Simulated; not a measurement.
A self-consistent single point of GeTe (R3m, 2 atoms in the cell) with the unnamed code.

Method of the run: PBE, norm-conserving files (source: dft) (plane waves; the unnamed code).

```
GeTe
1.0
    2.10078     1.21288     3.69006
   -2.10078     1.21288     3.69006
    0.00000    -2.42577     3.69006
Ge Te
1 1
Direct
  0.99675   0.99675   0.99675
  0.52878   0.52878   0.52878
```

Reference input (self-consistent single point, DFT, PBE, plane waves, PAW files): basis.ecutwfc = 30.9 Ry; kpoints.mp_grid.grid = 7 7 7; hamiltonian.xc = pbe; hamiltonian.pseudopotentials = {kind: paw} (the program's default PAW files); scf.occupations.method = fixed. This run's input differs from it in these lines:

Unnamed-code input:
```diff
@@ -9,3 +9,3 @@
 basis:
-  ecutwfc: 30.9 Ry
+  ecutwfc: 164.6 Ry
 kpoints:
@@ -14,3 +14,3 @@
   xc: pbe
-  pseudopotentials: { kind: paw }
+  pseudopotentials: { kind: nc, source: dft }
 scf:
```

Output (repeated stretches shortened):

```
SCF iter   1: F=—  HF=-5394.242149 eV  |F-HF|=—  |Δ(HF+E_count)|=         —  Δρ=1.44e-2  dr2=8.86e-2  ethr=3.10e-3  ⟨swp⟩=6.2  Hψ=3883  notcnv=0  defer=64
all-band conjugate gradients solve this SCF's bands
preconditioner: auto → none
SCF iter   2: F=—  HF=-5394.241378 eV  |F-HF|=—  |Δ(HF+E_count)|=   7.70e-4  Δρ=6.85e-3  dr2=1.90e-2  ethr=2.95e-4  ⟨swp⟩=4.0  Hψ=2054  notcnv=0  defer=86
SCF iter   3: F=—  HF=-5394.244868 eV  |F-HF|=—  |Δ(HF+E_count)|=   3.49e-3  Δρ=2.55e-3  dr2=5.71e-3  ethr=6.33e-5  ⟨swp⟩=4.4  Hψ=1489  notcnv=0  defer=87
SCF iter   4: F=—  HF=-5394.243403 eV  |F-HF|=—  |Δ(HF+E_count)|=   1.47e-3  Δρ=4.45e-4  dr2=9.18e-5  ethr=1.90e-5  ⟨swp⟩=4.6  Hψ=1690  notcnv=0  defer=86
SCF iter   5: F=—  HF=-5394.243556 eV  |F-HF|=—  |Δ(HF+E_count)|=   1.53e-4  Δρ=2.05e-4  dr2=9.97e-6  ethr=3.06e-7  ⟨swp⟩=3.8  Hψ=1890  notcnv=0  defer=87
SCF iter   6: F=—  HF=-5394.243555 eV  |F-HF|=—  |Δ(HF+E_count)|=   3.29e-7  Δρ=5.05e-5  dr2=7.06e-7  ethr=3.32e-8  ⟨swp⟩=2.6  Hψ=1621  notcnv=0  defer=86
SCF iter   7: F=-5394.243556 eV  HF=-5394.243556 eV  |F-HF|=3.15e-8  |Δ(HF+E_count)|=   2.63e-7  Δρ=1.37e-5  dr2=4.46e-8  ethr=3.33e-10  ⟨swp⟩=15.1  Hψ=7157  notcnv=0
SCF 1 converged in 7 iterations: F = -5394.243556 eV  dr2 = 4.46e-8
Free energy (F): -5394.243556 eV
Internal energy: -5394.243556 eV  (E = F + TS)
E sigma→0 (E₀):  -5394.243556 eV
Fermi energy:    9.015292 eV
--- Forces (eV/Å), atoms counted from 1 ---
  atom   1  Ge     0.00000000     0.00000000    -0.04891186
  atom   2  Te    -0.00000000    -0.00000000     0.04892312
--- Stress (GPa, compression-positive) ---
        0.310498      -0.000000       0.000000
        0.000000       0.310498       0.000000
        0.000000       0.000000      -0.506122
  P = ⅓ Tr σ = 0.0383 GPa (0.383 kbar)
  The stress holds the Pulay correction. Without it, at fixed plane waves, as pw.x and ABINIT print it: P = 0.0365 GPa
```

The run converged in 7 iterations. Against the reference run the pressure stays at 0.04 GPa, the largest force hardly changes (0.050 to 0.049 eV/Å) and the gap on the mesh moves little (0.721 to 0.720 eV).

The starting cell comes from a database of computed structures (which also holds hypothetical and non-ambient phases and stackings), without a prior relaxation at this level. Its lattice was rescaled by up to half a per cent. One atom was moved a little off its site on purpose. Spin-orbit coupling is off. The unnamed code's pressure includes its estimate of the finite-basis (Pulay) stress.

Cost on one core of a shared machine: roughly 30 s.
